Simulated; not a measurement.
**Antifluorite Na2S**

Method: LDA (PAW).

Settings: plane-wave cutoff 500 eV, 8×8×8 k mesh, gaussian smearing 0.02 eV, scalar-relativistic PAW data made under PBE.

Cell (relaxed at this level):

```xyz
3
Lattice="0.0000 3.1921 3.1921 3.1921 0.0000 3.1921 3.1921 3.1921 0.0000" Properties=species:S:1:pos:R:3 pbc="T T T"
Na     1.5960     1.5960     1.5960
Na     4.7881     4.7881     4.7881
S      0.0000     0.0000     0.0000
```

For antifluorite Na2S, the band gap is 2.48 eV (on the SCF k mesh).

Static lattice: no zero-point or thermal effects.

Computing time: roughly 12 core-seconds.
